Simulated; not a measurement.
Start of a relaxation of tetragonal KNbO3 (1 0 0) on zinc-blende InP (1 1 0) (film strained to the substrate, started from cuts of the bulks and a machine-learned relaxation; slabs In16P16 and K9Nb6O21, which can lie off the formulas), prepared with a machine-learned potential:

```yaml
crystal:
  lattice:
    - [4.21436, 0.00000, 0.03446]
    - [4.21436, 11.92000, 0.07780]
    - [3.03763, 5.56532, 28.94078]
  atoms:
    - { symbol: In, position: [0.72045, 0.95111, 0.12911] }
    - { symbol: In, position: [0.20177, 0.45483, 0.13084] }
    - { symbol: In, position: [0.02581, 0.21303, 0.07311] }
    - { symbol: In, position: [0.48016, 0.71002, 0.07216] }
    - { symbol: In, position: [0.68457, 0.87796, 0.27430] }
    - { symbol: In, position: [0.17823, 0.37846, 0.27746] }
    - { symbol: In, position: [0.94962, 0.15988, 0.20648] }
    - { symbol: In, position: [0.44911, 0.66120, 0.20754] }
    - { symbol: In, position: [0.64991, 0.80181, 0.41512] }
    - { symbol: In, position: [0.10538, 0.31539, 0.42809] }
    - { symbol: In, position: [0.91157, 0.09388, 0.35009] }
    - { symbol: In, position: [0.41058, 0.58750, 0.35101] }
    - { symbol: In, position: [0.55395, 0.74157, 0.54468] }
    - { symbol: In, position: [0.86360, 0.19532, 0.59098] }
    - { symbol: In, position: [0.80299, 0.03440, 0.49129] }
    - { symbol: In, position: [0.33346, 0.50772, 0.49719] }
    - { symbol: P, position: [0.63818, 0.10834, 0.05843] }
    - { symbol: P, position: [0.09231, 0.61761, 0.04386] }
    - { symbol: P, position: [0.82667, 0.32807, 0.13602] }
    - { symbol: P, position: [0.34228, 0.82293, 0.13558] }
    - { symbol: P, position: [0.57355, 0.03875, 0.20321] }
    - { symbol: P, position: [0.07277, 0.53889, 0.20517] }
    - { symbol: P, position: [0.80299, 0.25428, 0.27736] }
    - { symbol: P, position: [0.30674, 0.75166, 0.27894] }
    - { symbol: P, position: [0.53626, 0.97082, 0.34624] }
    - { symbol: P, position: [0.03172, 0.46537, 0.35089] }
    - { symbol: P, position: [0.73311, 0.19473, 0.41890] }
    - { symbol: P, position: [0.26771, 0.67468, 0.42305] }
    - { symbol: P, position: [0.42953, 0.91409, 0.48184] }
    - { symbol: P, position: [0.95436, 0.38156, 0.50445] }
    - { symbol: P, position: [0.45427, 0.13967, 0.55301] }
    - { symbol: P, position: [0.16026, 0.62500, 0.56104] }
    - { symbol: K, position: [0.11597, 0.33032, 0.66623] }
    - { symbol: K, position: [0.79261, 0.64130, 0.66411] }
    - { symbol: K, position: [0.45247, 0.98669, 0.66293] }
    - { symbol: Nb, position: [0.74836, 0.11906, 0.73670] }
    - { symbol: Nb, position: [0.41795, 0.45257, 0.73664] }
    - { symbol: Nb, position: [0.08538, 0.78980, 0.72441] }
    - { symbol: O, position: [0.81619, 0.16382, 0.66152] }
    - { symbol: O, position: [0.48557, 0.48304, 0.67218] }
    - { symbol: O, position: [0.14320, 0.81404, 0.66108] }
    - { symbol: O, position: [0.63867, 0.28191, 0.73910] }
    - { symbol: O, position: [0.29683, 0.62276, 0.73757] }
    - { symbol: O, position: [0.97661, 0.95356, 0.73056] }
    - { symbol: O, position: [0.30779, 0.11978, 0.73246] }
    - { symbol: O, position: [0.97107, 0.45043, 0.73919] }
    - { symbol: O, position: [0.63134, 0.78916, 0.73039] }
    - { symbol: K, position: [0.06648, 0.25307, 0.80817] }
    - { symbol: K, position: [0.74148, 0.58400, 0.80425] }
    - { symbol: K, position: [0.39886, 0.92268, 0.80248] }
    - { symbol: Nb, position: [0.69822, 0.05034, 0.88160] }
    - { symbol: Nb, position: [0.37083, 0.38357, 0.88016] }
    - { symbol: Nb, position: [0.03330, 0.72351, 0.86864] }
    - { symbol: O, position: [0.77657, 0.07465, 0.80296] }
    - { symbol: O, position: [0.44902, 0.42677, 0.80929] }
    - { symbol: O, position: [0.07726, 0.75665, 0.80560] }
    - { symbol: O, position: [0.58092, 0.21728, 0.87344] }
    - { symbol: O, position: [0.23837, 0.55918, 0.88545] }
    - { symbol: O, position: [0.92800, 0.87340, 0.88478] }
    - { symbol: O, position: [0.25736, 0.04663, 0.87634] }
    - { symbol: O, position: [0.92180, 0.38931, 0.87845] }
    - { symbol: O, position: [0.58153, 0.71928, 0.87932] }
    - { symbol: K, position: [0.02515, 0.18414, 0.95118] }
    - { symbol: K, position: [0.70493, 0.50776, 0.95132] }
    - { symbol: K, position: [0.35476, 0.85444, 0.94997] }
    - { symbol: O, position: [0.71087, 0.02389, 0.94519] }
    - { symbol: O, position: [0.41730, 0.34663, 0.94456] }
    - { symbol: O, position: [0.05369, 0.67940, 0.99096] }
```

These are PBE (plane waves to 420 eV, PAW) values and carry that method's errors. Scalar-relativistic, without spin–orbit coupling; the runs are not spin-polarised. Its k-point mesh 6×2×1, Fermi–Dirac width 0.05 eV.

Held fixed: cell quantities a, b, gamma; free forces relaxed under 0.04 eV/Å.

### Question
What does it relax into, and how much energy is released?

### Answer
The energy falls by 2.488 eV, and the end has space group P1.

```yaml
crystal:
  lattice:
    - [4.20836, -0.00091, 0.22731]
    - [4.20755, 11.91896, 0.29679]
    - [4.35057, 5.62589, 29.66103]
  atoms:
    - { symbol: In, position: [0.80386, 0.00786, 0.13120] }
    - { symbol: In, position: [0.30670, 0.50486, 0.13058] }
    - { symbol: In, position: [0.15138, 0.24950, 0.07112] }
    - { symbol: In, position: [0.62697, 0.77516, 0.06763] }
    - { symbol: In, position: [0.66608, 0.93477, 0.27530] }
    - { symbol: In, position: [0.16517, 0.43493, 0.27590] }
    - { symbol: In, position: [0.98388, 0.22134, 0.20350] }
    - { symbol: In, position: [0.48639, 0.71715, 0.20514] }
    - { symbol: In, position: [0.52230, 0.86453, 0.42001] }
    - { symbol: In, position: [0.02465, 0.36690, 0.41963] }
    - { symbol: In, position: [0.84881, 0.14844, 0.34659] }
    - { symbol: In, position: [0.34215, 0.65132, 0.34819] }
    - { symbol: In, position: [0.42980, 0.77129, 0.54741] }
    - { symbol: In, position: [0.92674, 0.16819, 0.59534] }
    - { symbol: In, position: [0.68282, 0.09181, 0.49037] }
    - { symbol: In, position: [0.22410, 0.56390, 0.49168] }
    - { symbol: P, position: [0.77465, 0.14915, 0.05453] }
    - { symbol: P, position: [0.25964, 0.66228, 0.05354] }
    - { symbol: P, position: [0.93284, 0.38080, 0.12933] }
    - { symbol: P, position: [0.42777, 0.88024, 0.13345] }
    - { symbol: P, position: [0.60975, 0.09585, 0.20330] }
    - { symbol: P, position: [0.11353, 0.59382, 0.20249] }
    - { symbol: P, position: [0.79132, 0.31061, 0.27463] }
    - { symbol: P, position: [0.29076, 0.81017, 0.27524] }
    - { symbol: P, position: [0.47371, 0.02307, 0.34689] }
    - { symbol: P, position: [0.96867, 0.52712, 0.34666] }
    - { symbol: P, position: [0.65346, 0.24306, 0.41572] }
    - { symbol: P, position: [0.15049, 0.73642, 0.42074] }
    - { symbol: P, position: [0.31147, 0.96411, 0.49130] }
    - { symbol: P, position: [0.84933, 0.43647, 0.49474] }
    - { symbol: P, position: [0.43439, 0.22774, 0.54848] }
    - { symbol: P, position: [0.02470, 0.65601, 0.56266] }
    - { symbol: K, position: [0.19395, 0.28135, 0.67345] }
    - { symbol: K, position: [0.87177, 0.59456, 0.66808] }
    - { symbol: K, position: [0.53046, 0.94547, 0.66690] }
    - { symbol: Nb, position: [0.78009, 0.07215, 0.74162] }
    - { symbol: Nb, position: [0.45281, 0.40918, 0.73836] }
    - { symbol: Nb, position: [0.12559, 0.74662, 0.72537] }
    - { symbol: O, position: [0.88818, 0.11679, 0.66298] }
    - { symbol: O, position: [0.56207, 0.43112, 0.67614] }
    - { symbol: O, position: [0.22443, 0.77395, 0.66347] }
    - { symbol: O, position: [0.66968, 0.23458, 0.74123] }
    - { symbol: O, position: [0.32955, 0.57739, 0.73774] }
    - { symbol: O, position: [0.00862, 0.90971, 0.73213] }
    - { symbol: O, position: [0.34626, 0.07318, 0.73647] }
    - { symbol: O, position: [0.00692, 0.40504, 0.74171] }
    - { symbol: O, position: [0.67599, 0.74469, 0.73139] }
    - { symbol: K, position: [0.06756, 0.20761, 0.80939] }
    - { symbol: K, position: [0.73958, 0.54112, 0.80422] }
    - { symbol: K, position: [0.40193, 0.87537, 0.80332] }
    - { symbol: Nb, position: [0.65007, 0.00545, 0.88197] }
    - { symbol: Nb, position: [0.32190, 0.34048, 0.87964] }
    - { symbol: Nb, position: [0.99328, 0.67903, 0.86606] }
    - { symbol: O, position: [0.77236, 0.02841, 0.80533] }
    - { symbol: O, position: [0.43360, 0.37882, 0.81091] }
    - { symbol: O, position: [0.07823, 0.71194, 0.80464] }
    - { symbol: O, position: [0.53908, 0.17007, 0.87605] }
    - { symbol: O, position: [0.19419, 0.51479, 0.88347] }
    - { symbol: O, position: [0.88303, 0.82575, 0.88342] }
    - { symbol: O, position: [0.21866, 0.00186, 0.87671] }
    - { symbol: O, position: [0.88028, 0.34285, 0.87781] }
    - { symbol: O, position: [0.54389, 0.67341, 0.87707] }
    - { symbol: K, position: [0.93574, 0.14047, 0.94709] }
    - { symbol: K, position: [0.62528, 0.46373, 0.94771] }
    - { symbol: K, position: [0.28188, 0.81226, 0.94363] }
    - { symbol: O, position: [0.63540, 0.97003, 0.94419] }
    - { symbol: O, position: [0.31518, 0.30774, 0.94329] }
    - { symbol: O, position: [0.37481, 0.60946, 0.01037] }
```
